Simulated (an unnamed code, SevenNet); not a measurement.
How the c axis length of corundum In2O3 (high-pressure phase) moves with the method

No measured value is used here.

```
level (code)           value (Å)
---------------------  ---------
SevenNet-0 (SevenNet)     14.782
LDA (unnamed code)              14.372
PBE (unnamed code)              14.753
PBE-D4 (unnamed code)           14.606
r²SCAN+rVV10 (unnamed code)     14.489
```

Cutoffs and k meshes differ between the levels. The unnamed code's density-functional and Hartree–Fock values are scalar-relativistic unless marked +SOC, with PAW data made under PBE.

Machine-learned potentials (SevenNet-0) are trained on DFT data, which may include these solids.

The unnamed code is a quantum-chemistry and plane-wave program.
